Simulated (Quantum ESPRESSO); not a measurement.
**Input and output of a self-consistent single point for FeAl (B2 structure with displaced atoms, 2 atoms in the cell) (Quantum ESPRESSO)**

Method: PBE, PSlibrary PAW (PBE) pseudopotentials (plane waves; Quantum ESPRESSO).

This input was run:

```fortran
&control
 calculation = 'scf'
 prefix = 'FeAl'
 outdir = './tmp'
 pseudo_dir = './'
 tprnfor = .true.
 tstress = .true.
/
&system
 ibrav = 0
 celldm(1) = 5.49910302
 nat = 2
 ntyp = 2
 ecutwfc = 55
 ecutrho = 330
 occupations = 'smearing'
 smearing = 'gaussian'
 degauss = 0.019992
/
&electrons
 conv_thr = 1.0e-11
/
ATOMIC_SPECIES
Al    26.9815  Al.pbe-n-kjpaw_psl.1.0.0.UPF
Fe    55.8450  Fe.pbe-n-kjpaw_psl.1.0.0.UPF
CELL_PARAMETERS alat
   1.00000000     0.00000000     0.00000000
   0.00000000     1.00000000     0.00000000
   0.00000000     0.00000000     1.00000000
ATOMIC_POSITIONS crystal
Al    0.50005200    0.49896600    0.49466600
Fe   -0.00005200    0.00103400    0.00533400
K_POINTS automatic
9 9 9  1 1 1
```

Output, abridged:

```
     file Al.pbe-n-kjpaw_psl.1.0.0.UPF: wavefunction(s)  3S 3P renormalized
     file Fe.pbe-n-kjpaw_psl.1.0.0.UPF: wavefunction(s)  4S 4P 3D renormalized
     G-vector sticks info
     --------------------
     sticks:   dense  smooth     PW     G-vecs:    dense   smooth      PW
     Sum         793     517    177                16831     9093    1743

     bravais-lattice index     =            0
     lattice parameter (alat)  =       5.4991  a.u.
     unit-cell volume          =     166.2936 (a.u.)^3
     number of atoms/cell      =            2
     number of atomic types    =            2
     number of electrons       =        11.00
     number of Kohn-Sham states=           10
     kinetic-energy cutoff     =      55.0000  Ry
     charge density cutoff     =     330.0000  Ry
     scf convergence threshold =      1.0E-11
     mixing beta               =       0.7000
     number of iterations used =            8  plain     mixing
     Exchange-correlation= SLA  PW   PBX  PBC
                           (   1   4   3   4   0   0   0)

     crystal axes: (cart. coord. in units of alat)
               a(1) = (   1.000000   0.000000   0.000000 )
               a(2) = (   0.000000   1.000000   0.000000 )
               a(3) = (   0.000000   0.000000   1.000000 )

     reciprocal axes: (cart. coord. in units 2 pi/alat)
               b(1) = (  1.000000  0.000000  0.000000 )
               b(2) = (  0.000000  1.000000  0.000000 )
               b(3) = (  0.000000  0.000000  1.000000 )

     ./Al.pbe-n-kjpaw_psl.1.0.0.UPF
     Pseudo is Projector augmented-wave + core cor, Zval =  3.0
     Shape of augmentation charge: PSQ
     Using radial grid of 1135 points,  6 beta functions with:
     Q(r) pseudized with 0 coefficients

     ./Fe.pbe-n-kjpaw_psl.1.0.0.UPF
     Pseudo is Projector augmented-wave + core cor, Zval =  8.0
     Shape of augmentation charge: PSQ
     Using radial grid of 1191 points,  6 beta functions with:
     Q(r) pseudized with 0 coefficients

     atomic species   valence    mass     pseudopotential
     Al                3.00    26.98150     Al( 1.00)
     Fe                8.00    55.84500     Fe( 1.00)

     No symmetry found

   Cartesian axes

     site n.     atom                  positions (alat units)
         1        Al     tau(   1) = (   0.5000520   0.4989660   0.4946660  )
         2        Fe     tau(   2) = (  -0.0000520   0.0010340   0.0053340  )

     number of k points=   365  Gaussian smearing, width (Ry)=  0.0200

     Number of k-points >= 100: set verbosity='high' to print them.

     Dense  grid:    16831 G-vectors     FFT dimensions: (  32,  32,  32)

     Smooth grid:     9093 G-vectors     FFT dimensions: (  25,  25,  25)

     Initial potential from superposition of free atoms

     starting charge      10.9973, renormalised to      11.0000

     Self-consistent Calculation

     iteration #  1     ecut=    55.00 Ry     beta= 0.70
     Davidson diagonalization with overlap
     ethr =  1.00E-02,  avg # of iterations =  4.5

     Threshold (ethr) on eigenvalues was too large:
     Diagonalizing with lowered threshold

     Davidson diagonalization with overlap
     ethr =  5.04E-04,  avg # of iterations =  2.4

     total energy              =    -181.28055220 Ry
     estimated scf accuracy    <       0.06816490 Ry

     iteration #  2     ecut=    55.00 Ry     beta= 0.70
     Davidson diagonalization with overlap
     ethr =  6.20E-04,  avg # of iterations =  2.1

     total energy              =    -181.21653269 Ry
     estimated scf accuracy    <       0.71073779 Ry

     iteration #  3     ecut=    55.00 Ry     beta= 0.70
     Davidson diagonalization with overlap
     ethr =  6.20E-04,  avg # of iterations =  2.0

     total energy              =    -181.31145000 Ry
     estimated scf accuracy    <       0.00762482 Ry

   [... 6 blocks of this kind left out ...]

     iteration # 10     ecut=    55.00 Ry     beta= 0.70
     Davidson diagonalization with overlap
     ethr =  3.15E-11,  avg # of iterations =  1.7

     total energy              =    -181.31243165 Ry
     estimated scf accuracy    <          6.4E-11 Ry

     iteration # 11     ecut=    55.00 Ry     beta= 0.70
     Davidson diagonalization with overlap
     ethr =  5.82E-13,  avg # of iterations =  3.3

     End of self-consistent calculation

     Number of k-points >= 100: set verbosity='high' to print the bands.

     the Fermi energy is    10.9112 ev

!    total energy              =    -181.31243165 Ry
     estimated scf accuracy    <          3.8E-12 Ry
     smearing contrib. (-TS)   =      -0.00826250 Ry
     internal energy E=F+TS    =    -181.30416915 Ry

     The total energy is F=E-TS. E is the sum of the following terms:
     one-electron contribution =       0.20390071 Ry
     hartree contribution      =      12.25631672 Ry
     xc contribution           =     -33.49827693 Ry
     ewald contribution        =     -44.66251551 Ry
     one-center paw contrib.   =    -115.60359414 Ry

     convergence has been achieved in  11 iterations

     Forces acting on atoms (cartesian axes, Ry/au):

     atom    1 type  1   force =    -0.00008377    0.00166575    0.00856814
     atom    2 type  2   force =     0.00008377   -0.00166575   -0.00856814

     Total force =     0.012345     Total SCF correction =     0.000000

          total   stress  (Ry/bohr**3)                   (kbar)     P=      -63.77
  -0.00043198  -0.00000002  -0.00000009          -63.55       -0.00       -0.01
  -0.00000002  -0.00043214   0.00000182           -0.00      -63.57        0.27
  -0.00000009   0.00000182  -0.00043628           -0.01        0.27      -64.18

   JOB DONE.
```

The run converged in 11 iterations.

The starting cell has typed, rounded lattice constants, without a prior relaxation at this level. Its atoms were displaced at random from the sites of space group no. 221. Spin polarisation is off, so this is the non-magnetic state, whereas PBE's ground state for B2 FeAl is ferromagnetic. With a pressure of about -6 GPa the cell is away from its equilibrium volume at this level.

Cost on one core of a shared machine: roughly 70 s.
